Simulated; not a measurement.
Effective masses and thermopower of BP under load (space group Imm2)

```yaml
crystal:
  lattice:
    - [0.00289, 2.27111, 2.26712]
    - [2.27111, 0.00289, 2.26712]
    - [2.27400, 2.27400, 0.00000]
  atoms:
    - { symbol: B, position: [0.00010, 0.00010, 0.99990] }
    - { symbol: P, position: [0.24990, 0.24990, 0.25010] }
```

All values below come from r2SCAN with spin-orbit coupling, rigid bands (plane waves, PAW). Condition of this run: uniaxial stress along [110] of -1 GPa (compression positive) (the target of the relaxation). How the cell was made: cell and atoms relaxed with r2SCAN, then loaded as said.

* **band gap**: 1.38 eV
* **electron conductivity mass (300 K, dilute)**: 0.28 (x), 0.28 (y), 0.44 (z) mₑ
* **hole conductivity mass (300 K, dilute)**: 0.40 mₑ along each of x, y and z, but not isotropic: heavier along the load axis [110], lighter along [1-10]
* **effective density of states N_c (300 K)**: 2.4e19 cm⁻³
* **effective density of states N_v (300 K)**: 1.8e19 cm⁻³
* **density-of-states mass, electrons**: 0.98 mₑ
* **density-of-states mass, holes**: 0.79 mₑ
* **Seebeck coefficient, n-type 1e19 cm⁻³, 300 K**: -331 μV/K
* **best n-type power factor at 300 K for τ = 10 fs (best of x, y and z; densities from 1e16 to 1e21 cm⁻³ tried, whether or not they can be reached)**: 19.7 μW/(cm·K²) at 1e20 cm⁻³
* **Seebeck coefficient, p-type 1e19 cm⁻³, 300 K**: 315 μV/K
* **best p-type power factor at 300 K for τ = 10 fs (best of x, y and z; densities from 1e16 to 1e21 cm⁻³ tried, whether or not they can be reached)**: 14.4 μW/(cm·K²) at 1e20 cm⁻³

Rigid bands; masses and Seebeck coefficients take one relaxation time τ for all states and one kind of carrier; polarons and phonon drag are left out.
